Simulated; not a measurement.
Step 2 of the relaxation of N on the S site in monolayer 1H MoS2, charge 0: positions (Å) and forces (eV/Å). These are PBE, PAW (plane waves to 420 eV) values and carry that method's errors. 3×3×1 Γ-centred k-points, spin-polarised from a moment of 1 μB. The relaxation began from host sites, with small random moves.

```
48
Lattice="12.7386 0.0000 0.0000 -6.3693 11.0320 0.0000 0.0000 0.0000 20.0000" Properties=species:S:1:pos:R:3:forces:R:3 pbc="T T T"
Mo     0.0654     1.8260    10.0585    0.6853   -0.7666    0.4969
N      1.6145     0.9156    11.3210   -0.1723    0.0921   -3.8060
S      1.6190     0.9488     8.4325   -0.3526   -0.1500   -0.2971
Mo    -1.5909     4.6034     9.9974    0.0216   -0.0828    0.0361
S      0.0214     3.7050    11.5642   -0.2517   -0.2572    0.2806
S     -0.0028     3.6677     8.4489    0.0742   -0.1543    0.2163
Mo    -3.1857     7.3511     9.9939   -0.0637    0.0297   -0.0786
S     -1.5965     6.4405    11.5601    0.0562    0.0069   -0.0039
S     -1.5888     6.4416     8.4367    0.0089   -0.0467   -0.0269
Mo    -4.7939    10.1723    10.0128    0.4876    1.0011    0.8585
S     -3.2189     9.1787    11.5415    0.1379    0.2566    0.2472
S     -3.1953     9.2015     8.4387   -0.1873    0.0173    0.1084
Mo     3.1582     1.8046    10.0117   -0.9348   -0.2314    1.2420
S      4.7827     0.8917    11.5390   -0.1840    0.1271    0.3795
S      4.7720     0.9234     8.4462   -0.0267   -0.1263    0.0454
Mo     1.5838     4.5888    10.0180    0.1648    0.3785   -0.5284
S      3.1452     3.6673    11.5582    0.3540   -0.1241    0.1326
S      3.1863     3.6715     8.4439   -0.0774   -0.1156    0.1806
Mo     0.0018     7.3537     9.9972   -0.0594    0.0496    0.0166
S      1.5890     6.4421    11.5620    0.0732    0.0162    0.0352
S      1.5907     6.4279     8.4431    0.0240   -0.0408   -0.0233
Mo    -1.6114    10.0979    10.0092    0.3900    0.0377   -0.2941
S     -0.0006     9.1862    11.5603   -0.0462    0.0029    0.0622
S     -0.0004     9.1975     8.4385   -0.1039   -0.0307    0.0276
Mo     6.3704     1.8368    10.0022    0.0087   -0.0174   -0.0514
S      7.9600     0.9141    11.5649    0.0327    0.0220   -0.0239
S      7.9581     0.9225     8.4409    0.0504   -0.0483    0.0253
Mo     4.7707     4.5954    10.0037   -0.0412    0.0070   -0.0102
S      6.3609     3.6766    11.5638    0.0432   -0.0004    0.0043
S      6.3698     3.6742     8.4390   -0.0537    0.0421    0.0658
Mo     3.1866     7.3561     9.9942   -0.0678    0.0343    0.0851
S      4.7761     6.4422    11.5575   -0.0210   -0.0110    0.0341
S      4.7751     6.4358     8.4362    0.0548   -0.0114    0.0809
Mo     1.5877    10.1121    10.0012    0.0206    0.0321   -0.0810
S      3.1811     9.1976    11.5559    0.0530   -0.0397    0.0024
S      3.1819     9.1936     8.4326    0.0113    0.0682    0.0289
Mo     9.5585     1.8338    10.0000    0.0218    0.0042    0.1027
S     11.1555     0.8839    11.5680    0.0686    0.3655    0.0490
S     11.1583     0.9241     8.4507    0.2654    0.2308    0.1655
Mo     7.9639     4.5950    10.0004   -0.0778   -0.0181    0.0507
S      9.5615     3.6734    11.5611   -0.0206    0.0096   -0.0112
S      9.5538     3.6774     8.4351    0.0395   -0.0384    0.0747
Mo     6.3715     7.3617    10.0024   -0.0178    0.0402   -0.0862
S      7.9609     6.4394    11.5598    0.0167   -0.0643    0.0236
S      7.9605     6.4366     8.4426   -0.0343   -0.0287   -0.0634
Mo     4.7762    10.1284     9.9931    0.1298   -0.5873    0.1987
S      6.4046     9.2109    11.5652   -0.4572    0.0634   -0.0548
S      6.3802     9.2060     8.4400   -0.0423    0.0559    0.0832
```

The cell's energy here lies 0.88 eV above the relaxed end, reached after 6 steps.
